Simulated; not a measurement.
Structure of amorphous Ru16Ga16Si16 (periodic cell): The frame is taken from the quench, at a set temperature of 300 K (mean kinetic temperature of the stretch 320 K), run with the CHGNet potential and a short-range wall. The volume is set by the preparation, not predicted. It is a model cell: composition and starting density were chosen by hand, and all elements were melted together. Levels lie close to the Fermi energy in this frame, and no moments were tried. The stretch lasted under a few ps.

```
CELL_PARAMETERS angstrom
      9.15776     0.00000     0.00000
      0.00000     9.15776     0.00000
      0.00000     0.00000     9.15776
ATOMIC_POSITIONS crystal
  Ru 0.20593 0.67960 0.53130
  Ru 0.01692 0.81988 0.29253
  Ru 0.84112 0.83830 0.76509
  Ru 0.50921 0.20065 0.86573
  Ru 0.71562 0.62122 0.57783
  Ru 0.73944 0.58086 0.02350
  Ru 0.07792 0.05285 0.84224
  Ru 0.98250 0.30046 0.63903
  Ru 0.23905 0.79685 0.02717
  Ru 0.23480 0.07154 0.31805
  Ru 0.72519 0.94679 0.24746
  Ru 0.52325 0.74051 0.34903
  Ru 0.37521 0.28935 0.13691
  Ru 0.31003 0.17321 0.62102
  Ru 0.67603 0.45297 0.30236
  Ru 0.97484 0.51208 0.37790
  Ga 0.32694 0.53078 0.01233
  Ga 0.92653 0.27692 0.92112
  Ga 0.09242 0.05618 0.09381
  Ga 0.05405 0.58490 0.12993
  Ga 0.41982 0.92498 0.84371
  Ga 0.90885 0.09603 0.34674
  Ga 0.68938 0.99708 0.96222
  Ga 0.43518 0.51412 0.43869
  Ga 0.82801 0.51260 0.77629
  Ga 0.45414 0.99024 0.17626
  Ga 0.94884 0.81117 0.00890
  Ga 0.49219 0.41638 0.71133
  Ga 0.08316 0.02552 0.54998
  Ga 0.57640 0.15060 0.60455
  Ga 0.37614 0.89015 0.57190
  Ga 0.16216 0.49641 0.76519
  Si 0.18094 0.40397 0.50648
  Si 0.76997 0.36114 0.51267
  Si 0.79426 0.69605 0.29488
  Si 0.95477 0.72801 0.54609
  Si 0.25803 0.22399 0.88416
  Si 0.52580 0.73078 0.08654
  Si 0.13470 0.80367 0.76827
  Si 0.58655 0.38728 0.04739
  Si 0.61406 0.71022 0.81108
  Si 0.83248 0.10067 0.72270
  Si 0.27406 0.78496 0.29432
  Si 0.88675 0.35672 0.16385
  Si 0.63170 0.19790 0.23169
  Si 0.41131 0.23240 0.39181
  Si 0.68999 0.87335 0.51307
  Si 0.13803 0.30740 0.25104
```

Method: PBE, scalar-relativistic without spin-orbit coupling (plane waves to 420 eV, PAW). Sampling: one k-point at (1/4, 1/4, 1/4); Fermi-Dirac width 0.1 eV; no spin polarisation. One k-point is coarse where levels lie close to the Fermi energy, as here: forces can move by some tenths of an eV/Å on a denser mesh.

Question: What static pressure (without the ions' kinetic part) does the frame have on this sampling and cutoff?

Answer: -1.27 GPa

Question: List the forces that the calculation returns.

Answer: 
```json
[
 {"atom": "Ru1", "Fx": "-0.60", "Fy": "-0.55", "Fz": "-0.36"},
 {"atom": "Ru2", "Fx": "0.72", "Fy": "0.29", "Fz": "1.19"},
 {"atom": "Ru3", "Fx": "-0.15", "Fy": "-0.10", "Fz": "-1.33"},
 {"atom": "Ru4", "Fx": "1.34", "Fy": "-0.36", "Fz": "0.99"},
 {"atom": "Ru5", "Fx": "-1.67", "Fy": "-0.45", "Fz": "-1.60"},
 {"atom": "Ru6", "Fx": "0.25", "Fy": "1.63", "Fz": "0.04"},
 {"atom": "Ru7", "Fx": "-0.44", "Fy": "-0.60", "Fz": "-2.00"},
 {"atom": "Ru8", "Fx": "-0.59", "Fy": "-0.71", "Fz": "0.56"},
 {"atom": "Ru9", "Fx": "0.41", "Fy": "0.55", "Fz": "0.17"},
 {"atom": "Ru10", "Fx": "-0.98", "Fy": "-1.18", "Fz": "0.15"},
 {"atom": "Ru11", "Fx": "-1.04", "Fy": "0.59", "Fz": "-0.78"},
 {"atom": "Ru12", "Fx": "-0.06", "Fy": "0.65", "Fz": "0.53"},
 {"atom": "Ru13", "Fx": "-0.20", "Fy": "-0.37", "Fz": "-0.01"},
 {"atom": "Ru14", "Fx": "-0.68", "Fy": "0.44", "Fz": "0.22"},
 {"atom": "Ru15", "Fx": "-0.53", "Fy": "0.18", "Fz": "-0.74"},
 {"atom": "Ru16", "Fx": "0.43", "Fy": "-1.03", "Fz": "0.92"},
 {"atom": "Ga17", "Fx": "-0.81", "Fy": "-0.26", "Fz": "-0.32"},
 {"atom": "Ga18", "Fx": "0.10", "Fy": "0.06", "Fz": "-0.27"},
 {"atom": "Ga19", "Fx": "0.30", "Fy": "-0.33", "Fz": "1.19"},
 {"atom": "Ga20", "Fx": "0.38", "Fy": "0.36", "Fz": "-0.45"},
 {"atom": "Ga21", "Fx": "-0.26", "Fy": "0.18", "Fz": "0.67"},
 {"atom": "Ga22", "Fx": "0.84", "Fy": "0.30", "Fz": "0.27"},
 {"atom": "Ga23", "Fx": "0.26", "Fy": "0.33", "Fz": "-0.02"},
 {"atom": "Ga24", "Fx": "-0.49", "Fy": "-0.22", "Fz": "0.04"},
 {"atom": "Ga25", "Fx": "1.34", "Fy": "-0.90", "Fz": "1.03"},
 {"atom": "Ga26", "Fx": "-0.34", "Fy": "-0.13", "Fz": "-0.11"},
 {"atom": "Ga27", "Fx": "-0.44", "Fy": "0.33", "Fz": "0.49"},
 {"atom": "Ga28", "Fx": "0.06", "Fy": "0.87", "Fz": "0.34"},
 {"atom": "Ga29", "Fx": "0.46", "Fy": "-0.15", "Fz": "0.53"},
 {"atom": "Ga30", "Fx": "0.95", "Fy": "-0.76", "Fz": "-0.28"},
 {"atom": "Ga31", "Fx": "0.22", "Fy": "0.32", "Fz": "-1.03"},
 {"atom": "Ga32", "Fx": "0.31", "Fy": "0.02", "Fz": "0.38"},
 {"atom": "Si33", "Fx": "0.44", "Fy": "0.15", "Fz": "-0.37"},
 {"atom": "Si34", "Fx": "0.72", "Fy": "-0.22", "Fz": "0.61"},
 {"atom": "Si35", "Fx": "-0.85", "Fy": "-0.65", "Fz": "-0.42"},
 {"atom": "Si36", "Fx": "0.08", "Fy": "0.27", "Fz": "-0.26"},
 {"atom": "Si37", "Fx": "0.49", "Fy": "0.37", "Fz": "0.72"},
 {"atom": "Si38", "Fx": "-0.02", "Fy": "-0.16", "Fz": "0.25"},
 {"atom": "Si39", "Fx": "0.10", "Fy": "-0.48", "Fz": "-0.41"},
 {"atom": "Si40", "Fx": "0.17", "Fy": "0.11", "Fz": "-1.63"},
 {"atom": "Si41", "Fx": "0.27", "Fy": "-0.16", "Fz": "-0.04"},
 {"atom": "Si42", "Fx": "-0.39", "Fy": "-0.70", "Fz": "0.03"},
 {"atom": "Si43", "Fx": "0.06", "Fy": "0.13", "Fz": "0.04"},
 {"atom": "Si44", "Fx": "-0.57", "Fy": "0.66", "Fz": "0.78"},
 {"atom": "Si45", "Fx": "0.42", "Fy": "-0.61", "Fz": "0.45"},
 {"atom": "Si46", "Fx": "0.18", "Fy": "0.48", "Fz": "0.06"},
 {"atom": "Si47", "Fx": "-0.27", "Fy": "1.16", "Fz": "-0.24"},
 {"atom": "Si48", "Fx": "0.06", "Fy": "0.65", "Fz": "0.05"}
]
```
(forces in eV/Å)
